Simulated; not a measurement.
```xyz
32
Lattice="5.7111 -0.1008 0.1239 -2.9428 4.8974 -0.1253 0.2006 -0.1188 9.0348" Properties=species:S:1:pos:R:3 pbc="T T T"
B     -0.0241     1.6486     0.0318
Al     0.0728     1.5222     4.3603
Al    -1.5256     4.1330    -0.0942
B     -1.4020     3.9761     4.4537
Al     2.8281     1.5312    -0.0952
B      2.9317     1.5388     4.6111
B      1.3533     3.9851    -0.0018
Al     1.4303     4.0232     4.4852
B      1.8197     0.5501     2.4583
B      1.5060     0.7442     6.7567
B     -0.0733     3.2167     2.1857
Al     0.0610     3.1337     6.7555
B      4.2612     0.7532     2.3012
B      4.7755     0.4403     7.0376
Al     2.8162     3.1428     2.3000
B      2.8825     3.1069     6.7651
N     -0.1792     1.6925     1.6241
N      0.1139     1.3642     6.2384
N     -1.3320     4.1087     1.7360
N     -1.4597     4.0444     6.0830
N      2.8691     1.3732     1.7829
N      2.7766     1.5827     6.2034
N      1.2955     4.0534     1.6276
N      1.6238     3.9989     6.3153
N      1.6659     0.6426     3.9527
N      1.4355     0.7800     8.3541
N     -0.1085     3.2594     3.8243
N      0.2368     3.0681     8.5700
N      4.1908     0.7890     3.8986
N      4.6217     0.5328     8.5320
N      2.9920     3.0771     4.1145
N      2.8473     3.1496     8.4036
```

These are PBE (plane waves to 420 eV, PAW) values and carry that method's errors. Spin–orbit coupling is left out; PBE gaps are too small against experiment. Its k-point mesh 4×4×2, Fermi–Dirac width 0.01 eV.

Problem. Give the composition and order of this alloy cell, and its volume, bond lengths and gap.

Solution. A 32-atom cell of (B,Al)N started in the wurtzite structure, site fractions B 0.625, Al 0.375, short-range order -0.16 in the first shell of the mixed sites (0 is random, a negative value favours unlike neighbours), space group P1 at the end.
| Item | Result |
|---|---|
| volume per atom | 7.81 Å³ |
| B–N bonds | 1.613 Å on average, from 1.481 to 1.699 (38) |
| Al–N bonds | 1.846 Å on average, from 1.811 to 1.896 (24) |
| check of the structure type | not passed: over a tenth of the atoms count other neighbours than the ideal type within 1.2 times their shortest bond (scaled by covalent radii), so no mixing enthalpy is given |
| PBE gap over the mesh and listed points off it | 3.92 eV |
